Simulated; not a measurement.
Cell and atoms of amorphous carbon (C$_{80}$):

```xyz
80
Lattice="8.8278 0.0000 0.0000 0.0000 8.8278 0.0000 0.0000 0.0000 8.8278" Properties=species:S:1:pos:R:3 pbc="T T T"
C      4.4220     0.8278     3.5763
C      8.6352     1.5296     2.3510
C      4.8506     4.9118     5.3734
C      1.7237     3.5720     3.7857
C      8.4945     5.5761     8.6462
C      4.7094     8.3797     3.0745
C      8.3464     8.2244     0.9637
C      4.7895     3.5169     6.0606
C      5.5417     5.9231     1.1611
C      1.8922     7.4735     3.1611
C      0.2609     1.2231     5.6114
C      2.7850     6.3053     6.2823
C      8.2061     4.2980     0.3504
C      1.9090     2.8455     2.5697
C      5.4387     1.8570     1.5400
C      7.7183     6.7940     4.5164
C      6.4308     2.9659     1.4821
C      1.7729     4.0065     0.3182
C      0.8700     6.2624     0.2271
C      8.6281     4.6828     5.0004
C      8.7149     0.3043     4.5927
C      8.3385     7.8769     5.0600
C      2.0283     5.4163     0.4275
C      2.3177     2.7679     8.4647
C      3.9254     5.9089     3.2054
C      4.3765     6.2528     6.1721
C      6.4775     8.4002     7.3043
C      6.3368     0.6341     1.6861
C      8.3172     2.9517     3.0091
C      1.5125     8.7578     2.7930
C      1.5028     2.2715     7.3946
C      4.4518     1.1232     4.9392
C      4.3097     5.6408     1.7215
C      0.2075     3.4433     4.2363
C      6.2519     7.0778     1.5401
C      6.2073     4.7882     4.5979
C      5.2786     1.7733     7.7422
C      0.7375     4.7126     6.1471
C      6.8971     3.6616     0.3970
C      7.4713     5.4960     4.7295
C      3.3537     5.9221     0.6929
C      8.6252     7.6670     6.4633
C      5.6840     8.2869     2.0438
C      7.7698     0.5973     1.5186
C      4.5373     7.2381     3.9156
C      0.4708     3.5928     0.7717
C      6.9707     3.2746     2.7541
C      5.8968     5.6101     8.4219
C      6.0119     4.0988     8.1605
C      5.3732     3.1889     7.3130
C      3.8749     6.8943     8.5375
C      3.3538     2.1787     0.4523
C      0.8289     7.6965     0.5828
C      4.3432     2.0170     2.6894
C      2.9675     1.9302     1.9090
C      4.6047     3.2475     3.7215
C      4.5201     2.5632     5.0962
C      2.0982     8.4541     0.5354
C      1.0837     8.2779     6.8703
C      7.4203     7.4651     7.3043
C      7.3551     7.2496     0.7557
C      0.8281     3.2677     6.5292
C      6.0492     3.7579     3.6915
C      3.9206     4.6357     4.1381
C      2.5249     4.4262     4.5908
C      2.3137     0.4585     1.6706
C      2.0542     5.2581     5.7037
C      4.6434     7.4907     5.2937
C      0.4477     0.6211     3.3018
C      2.5524     6.4421     3.1436
C      0.5604     2.6949     1.8972
C      0.2882     2.5815     5.4441
C      4.8093     6.3383     7.6600
C      4.7576     0.0390     5.8091
C      2.2719     7.4790     7.0506
C      5.5205     0.4549     6.9979
C      1.0319     0.8977     6.8065
C      2.9357     7.8975     8.2290
C      4.6415     1.7905     0.2375
C      7.3096     6.3972     8.3610
```

Level of theory: PBE-D3(BJ), scalar-relativistic without spin-orbit coupling (plane waves to 420 eV, PAW). In the spin-polarised cell the level spacing at the Fermi energy can part levels of unlike spin.

It comes from a melt-quench run on a machine-learned potential (CHGNet), relaxed afterwards by DFT. The hot cell started wider than the set density and was brought back towards it in steps. It is the lowest in DFT energy of 2 quenches. It is a model cell: composition and starting density were chosen by hand, and all elements were melted together. The geometry includes D3(BJ) dispersion. Its density started from a set value of 2.49 and ended at 2.32 g/cm³. Cooling (nominally 820 K/ps over its main leg) ran many orders faster than in experiment, which tends to leave more defects and strain. Values belong to this one cell and scatter from quench to quench. The volume was free in the relaxation, at fixed shape. Stress components on the final sampling reach 9.7 GPa. On a 2×2×2 Γ-centred mesh force components of up to 0.23 eV/Å stay, since the relaxation ran on one k-point at (1/4, 1/4, 1/4).

Neighbours within C-C 1.78 Å count as bonded.

Task: Give the coordination numbers, mean bond lengths and angles.

Result: 
- Mean coordination of C = 3.12 (4 with 2, 62 with 3, 14 with 4)
- Mean C-C bond = 1.468 Å (spread 0.075 Å, 125 counted)
- Bond angle at C = mean 116.4°, spread 12.2°
